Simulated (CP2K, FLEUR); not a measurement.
A FLEUR input for a self-consistent single point of BiIO (P4/nmm, 6 atoms in the cell) (DFT, LDA (Perdew-Zunger), all-electron FLAPW (FLEUR), scalar-relativistic valence):

Input of the input generator:

```
BiIO FLAPW
&input film=f /
7.7060895972 0.0000000000 0.0000000000
0.0000000000 7.7060895972 0.0000000000
0.0000000000 0.0000000000 18.4844486846
1.0
1.0 1.0 1.0

6
83 0.0000000000 0.5000000000 0.8732900000
83 0.5000000000 -0.0000000000 0.1267100000
53 0.5000000000 -0.0000000000 0.6804900000
53 0.0000000000 0.5000000000 0.3195100000
8 0.0000000000 -0.0000000000 0.0000000000
8 0.5000000000 0.5000000000 0.0000000000

&comp jspins=1 /
&exco xctyp='pz' /
&kpt div1=5 div2=5 div3=3 /
&end /
```

```xml
<?xml version="1.0" encoding="UTF-8" standalone="no"?>
<fleurInput fleurInputVersion="0.39">
   <comment>
      BiIO FLAPW                                                                                          
   </comment>
   <calculationSetup>
      <cutoffs Kmax="4.0" Gmax="14.0" GmaxXC="14.0" numbands="0"/>
      <scfLoop itmax="100" minDistance="0.00001" maxIterBroyd="40" imix="Anderson" alpha="0.05" precondParam="0.0" spinf="2.0"/>
      <coreElectrons ctail="T" frcor="F" kcrel="0" coretail_lmax="0"/>
      <xcFunctional name="pz" relativisticCorrections="F"/>
      <magnetism jspins="1"/>
      <soc l_soc="F" theta="0.0" phi="0.0" spav="F"/>
      <expertModes spex="0" secvar="F"/>
      <geometryOptimization l_f="T" forcealpha="1.0" forcemix="BFGS" epsdisp="0.00001" epsforce="0.00001"/>
      <ldaU l_linMix="F" mixParam="0.05" spinf="1.0"/>
   </calculationSetup>
   <cell>
      <bzIntegration valenceElectrons="76.0" mode="hist" fermiSmearingEnergy="0.0001">
         <kPointListSelection listName="default-1"/>
         <!-- k-points included here -->
         <xi:include xmlns:xi="http://www.w3.org/2001/XInclude" href="kpts.xml"> </xi:include>
      </bzIntegration>
      <!-- symmetry operations included here -->
      <xi:include xmlns:xi="http://www.w3.org/2001/XInclude" href="sym.xml"> </xi:include>
      <bulkLattice scale="1.0">
         <bravaisMatrix>
            <row-1>    7.7060895972000001     0.0000000000000000     0.0000000000000000</row-1>
            <row-2>    0.0000000000000000     7.7060895972000001     0.0000000000000000</row-2>
            <row-3>    0.0000000000000000     0.0000000000000000    18.4844486846000002</row-3>
         </bravaisMatrix>
      </bulkLattice>
   </cell>
   <atomSpecies>
      <species name="Bismuth (Bi)" element="Bi" atomicNumber="83">
         <mtSphere radius="2.68" gridPoints="925" logIncrement="0.015"/>
         <atomicCutoffs lmax="10" lnonsphr="8"/>
         <electronConfig flipSpins="F">
            <coreConfig>(1s1/2) (2s1/2) (2p1/2) (2p3/2) (3s1/2) (3p1/2) (3p3/2) (4s1/2) (3d3/2) (3d5/2) (4p1/2) (4p3/2) (5s1/2) (4d3/2) (4d5/2) (5p1/2) (5p3/2) (4f5/2) (4f7/2)</coreConfig>
            <valenceConfig>(6s1/2) (5d3/2) (5d5/2) (6p1/2) (6p3/2)</valenceConfig>
            <stateOccupation state="(6p1/2)" spinUp="0.5" spinDown="0.5"/>
            <stateOccupation state="(6p3/2)" spinUp="1.0" spinDown="1.0"/>
         </electronConfig>
         <energyParameters s="6" p="6" d="6" f="5"/>
         <lo type="SCLO" l="2" n="5" eDeriv="0"/>
      </species>
      <species name="Iodine (I)" element="I" atomicNumber="53">
         <mtSphere radius="2.68" gridPoints="925" logIncrement="0.014"/>
         <atomicCutoffs lmax="10" lnonsphr="8"/>
         <electronConfig flipSpins="F">
            <coreConfig>(1s1/2) (2s1/2) (2p1/2) (2p3/2) (3s1/2) (3p1/2) (3p3/2) (4s1/2) (3d3/2) (3d5/2) (4p1/2) (4p3/2)</coreConfig>
            <valenceConfig>(5s1/2) (4d3/2) (4d5/2) (5p1/2) (5p3/2)</valenceConfig>
            <stateOccupation state="(5p1/2)" spinUp="0.8333333333333" spinDown="0.8333333333333"/>
            <stateOccupation state="(5p3/2)" spinUp="1.6666666666667" spinDown="1.6666666666667"/>
         </electronConfig>
         <energyParameters s="5" p="5" d="5" f="4"/>
         <lo type="SCLO" l="2" n="4" eDeriv="0"/>
      </species>
      <species name="Oxygen (O)" element="O" atomicNumber="8">
         <mtSphere radius="1.52" gridPoints="527" logIncrement="0.02"/>
         <atomicCutoffs lmax="6" lnonsphr="4"/>
         <electronConfig flipSpins="F">
            <coreConfig>(1s1/2)</coreConfig>
            <valenceConfig>(2s1/2) (2p1/2) (2p3/2)</valenceConfig>
            <stateOccupation state="(2p1/2)" spinUp="0.6666666666667" spinDown="0.6666666666667"/>
            <stateOccupation state="(2p3/2)" spinUp="1.3333333333333" spinDown="1.3333333333333"/>
         </electronConfig>
         <energyParameters s="2" p="2" d="3" f="4"/>
      </species>
   </atomSpecies>
   <atomGroups>
      <atomGroup species="Bismuth (Bi)">
         <relPos label="                   1">-1.000/4.000 1.000/4.000 -.1267100000</relPos>
         <relPos label="                   2">1.000/4.000 -1.000/4.000 .1267100000</relPos>
         <force calculate="T" relaxXYZ="TTT"/>
      </atomGroup>
      <atomGroup species="Iodine (I)">
         <relPos label="                   3">1.000/4.000 -1.000/4.000 -.3195100000</relPos>
         <relPos label="                   4">-1.000/4.000 1.000/4.000 .3195100000</relPos>
         <force calculate="T" relaxXYZ="TTT"/>
      </atomGroup>
      <atomGroup species="Oxygen (O)">
         <relPos label="                   5">-1.000/4.000 -1.000/4.000 .0000000000</relPos>
         <relPos label="                   6">1.000/4.000 1.000/4.000 .0000000000</relPos>
         <force calculate="T" relaxXYZ="TTT"/>
      </atomGroup>
   </atomGroups>
   <output dos="F" band="F" slice="F">
      <checks vchk="F" cdinf="F"/>
      <bandDOS minEnergy="-.5*Htr" maxEnergy="0.5*Htr" sigma="0.015" storeEVData="T"/>
      <vacuumDOS vacdos="F" integ="F" star="F" nstars="0" locx1="0.0" locy1="0.0" locx2="0.0" locy2="0.0" nstm="0" tworkf="0.0"/>
      <unfoldingBand unfoldBand="F" supercellX="1" supercellY="1" supercellZ="1"/>
      <plotting iplot="0" polar="F">
         <plot TwoD="T" vec1="  1.0  0.0  0.0" vec2="  0.0  1.0  0.0" vec3="  0.0  0.0  1.0" zero="  0.0  0.0  0.0" file="plot"/>
      </plotting>
      <chargeDensitySlicing numkpt="0" minEigenval="0.0" maxEigenval="0.0" nnne="0" pallst="F"/>
      <specialOutput eonly="F"/>
      <magneticCircularDichroism mcd="F" energyLo="-10.0" energyUp="0.0"/>
   </output>
  <!-- We include the file relax.xml here to enable relaxations (see documentation) -->
  <xi:include xmlns:xi="http://www.w3.org/2001/XInclude" href="relax.xml"> <xi:fallback/> </xi:include>
</fleurInput>
```

Q: Translate this input to CP2K.

A: This is the input that was run; spellings and numerical settings could be chosen otherwise.

```
&GLOBAL
  PROJECT scf
  RUN_TYPE ENERGY_FORCE
  PRINT_LEVEL LOW
&END GLOBAL
&FORCE_EVAL
  METHOD Quickstep
  STRESS_TENSOR ANALYTICAL
  &DFT
    BASIS_SET_FILE_NAME BASIS_MOLOPT
    POTENTIAL_FILE_NAME GTH_POTENTIALS
    &QS
      METHOD GPW
      EPS_DEFAULT 1E-11
    &END QS
    &MGRID
      CUTOFF 450
      REL_CUTOFF 40
      NGRIDS 4
    &END MGRID
    &SCF
      SCF_GUESS ATOMIC
      EPS_SCF 1E-7
      MAX_SCF 100
      ADDED_MOS 7
      &DIAGONALIZATION
        ALGORITHM STANDARD
      &END DIAGONALIZATION
      &MIXING
        METHOD BROYDEN_MIXING
        ALPHA 0.2
        NBUFFER 10
      &END MIXING
    &END SCF
    &KPOINTS
      SCHEME MONKHORST-PACK 5 5 3
    &END KPOINTS
    &XC
      &XC_FUNCTIONAL PADE
      &END XC_FUNCTIONAL
    &END XC
    &PRINT
      &MO
        EIGENVALUES T
        OCCUPATION_NUMBERS T
        NDIGITS 8
        FILENAME mo
        &EACH
          QS_SCF 0
        &END EACH
        ADD_LAST NUMERIC
      &END MO
      &MULLIKEN OFF
      &END MULLIKEN
    &END PRINT
  &END DFT
  &SUBSYS
    &CELL
      ABC 4.07788700 4.07788700 9.78154900
      ALPHA_BETA_GAMMA 90.00000000 90.00000000 90.00000000
      PERIODIC XYZ
    &END CELL
    &COORD
      Bi       0.00000000     2.03894350     8.54212893
      Bi       2.03894350     0.00000000     1.23942007
      I        2.03894350     0.00000000     6.65624628
      I        0.00000000     2.03894350     3.12530272
      O        0.00000000     0.00000000     0.00000000
      O        2.03894350     2.03894350     0.00000000
    &END COORD
    &KIND Bi
      BASIS_SET DZVP-MOLOPT-SR-GTH
      POTENTIAL GTH-PADE-q5
    &END KIND
    &KIND I
      BASIS_SET DZVP-MOLOPT-SR-GTH
      POTENTIAL GTH-PADE-q7
    &END KIND
    &KIND O
      BASIS_SET DZVP-MOLOPT-SR-GTH
      POTENTIAL GTH-PADE-q6
    &END KIND
  &END SUBSYS
  &PRINT
    &FORCES ON
    &END FORCES
    &STRESS_TENSOR ON
    &END STRESS_TENSOR
  &END PRINT
&END FORCE_EVAL
```

Basis settings and potentials, where a program has them, do not carry over. This input uses DFT LDA (Pade form), GPW, DZVP-MOLOPT-SR-GTH basis, GTH-PADE potentials (GTH_POTENTIALS). LDA parametrisations can differ slightly between programs.

The starting cell comes from a database of computed structures (which also holds hypothetical and non-ambient phases and stackings), without a prior relaxation at this level. Its lattice was rescaled by a random factor within 2.5 % of one.
